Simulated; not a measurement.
**InSe (3×3) on WSe2 (√13×√13), twisted by 193.9° (WSe2 trigonal-prismatic (1H); layers strained to one cell)**

All values below come from PBE+D3(BJ) (plane waves to 420 eV, PAW). No spin–orbit coupling; with elements this heavy it can move edges by tenths of an eV. Its k-point mesh 3×3×1, Fermi–Dirac width 0.01 eV. A dipole correction is on.

* **gap between facing atomic planes**: 3.27 Å
* **step of the vacuum level across the stack (top less bottom)**: +0.10 eV
* **in-plane strain of InSe against the same sheet relaxed alone**: -2.0 %
* **interaction energy of the frozen layers**: -21.8 meV/Å²
* **interaction energy without the D3 term at this geometry**: +4.2 meV/Å²
* **PBE gap over the mesh and listed points off it**: 1.15 eV
* **valence and conduction edges under the vacuum level of the lower face**: 5.07 and 3.91 eV
* **valence and conduction offsets, upper less lower, from the shift of the potential inside the sheets**: -0.94 and -0.67 eV
* **pair of offsets from the separate layers' vacuum levels**: -1.01 and -0.74 eV
* **alignment**: type II (staggered)

```
CELL_PARAMETERS angstrom
     11.84596     0.00000     0.00000
     -5.92298    10.25890     0.00000
      0.00000     0.00000    29.94000
ATOMIC_POSITIONS crystal
  Se 0.17874 0.05144 0.29837
  Se 0.25572 0.35897 0.29834
  Se 0.33333 0.66667 0.29855
  Se 0.40939 0.97384 0.29808
  Se 0.48631 0.28228 0.29750
  Se 0.56445 0.59061 0.29808
  Se 0.64103 0.89675 0.29834
  Se 0.71772 0.20403 0.29750
  Se 0.79597 0.51369 0.29750
  Se 0.87270 0.82126 0.29837
  Se 0.94856 0.12730 0.29837
  Se 0.02616 0.43555 0.29808
  Se 0.10325 0.74428 0.29834
  W  0.12798 0.17972 0.35482
  W  0.20505 0.48715 0.35477
  W  0.28210 0.79495 0.35477
  W  0.35889 0.10320 0.35415
  W  0.43615 0.41092 0.35413
  W  0.51285 0.71790 0.35477
  W  0.58908 0.02523 0.35413
  W  0.66667 0.33333 0.35327
  W  0.74431 0.64111 0.35415
  W  0.82028 0.94826 0.35482
  W  0.89680 0.25569 0.35415
  W  0.97477 0.56385 0.35413
  W  0.05174 0.87202 0.35482
  Se 0.18030 0.05227 0.41098
  Se 0.25733 0.35955 0.41091
  Se 0.33333 0.66667 0.41119
  Se 0.41020 0.97572 0.41051
  Se 0.48857 0.28337 0.40973
  Se 0.56551 0.58980 0.41051
  Se 0.64045 0.89777 0.41091
  Se 0.71663 0.20520 0.40973
  Se 0.79480 0.51143 0.40973
  Se 0.87197 0.81970 0.41098
  Se 0.94773 0.12803 0.41098
  Se 0.02428 0.43449 0.41051
  Se 0.10223 0.74267 0.41091
  Se 0.77845 0.88965 0.52040
  Se 0.78035 0.22369 0.52183
  Se 0.77631 0.55666 0.52183
  Se 0.11035 0.88880 0.52040
  Se 0.11120 0.22155 0.52040
  Se 0.11152 0.55738 0.52041
  Se 0.44586 0.88848 0.52041
  Se 0.44334 0.21965 0.52183
  Se 0.44262 0.55414 0.52041
  In 0.88927 0.77959 0.56582
  In 0.89031 0.11073 0.56582
  In 0.89017 0.44684 0.56570
  In 0.22321 0.77926 0.56504
  In 0.22041 0.10969 0.56582
  In 0.22074 0.44395 0.56504
  In 0.55605 0.77679 0.56504
  In 0.55667 0.10983 0.56570
  In 0.55316 0.44333 0.56570
  In 0.88914 0.77867 0.65896
  In 0.88952 0.11086 0.65896
  In 0.88944 0.44563 0.65876
  In 0.22276 0.77866 0.65832
  In 0.22133 0.11048 0.65896
  In 0.22134 0.44410 0.65832
  In 0.55590 0.77724 0.65832
  In 0.55619 0.11056 0.65876
  In 0.55437 0.44381 0.65876
  Se 0.77713 0.88873 0.70366
  Se 0.77867 0.22299 0.70322
  Se 0.77701 0.55568 0.70322
  Se 0.11127 0.88840 0.70366
  Se 0.11160 0.22287 0.70366
  Se 0.11189 0.55660 0.70317
  Se 0.44472 0.88811 0.70317
  Se 0.44432 0.22133 0.70322
  Se 0.44340 0.55528 0.70317
```
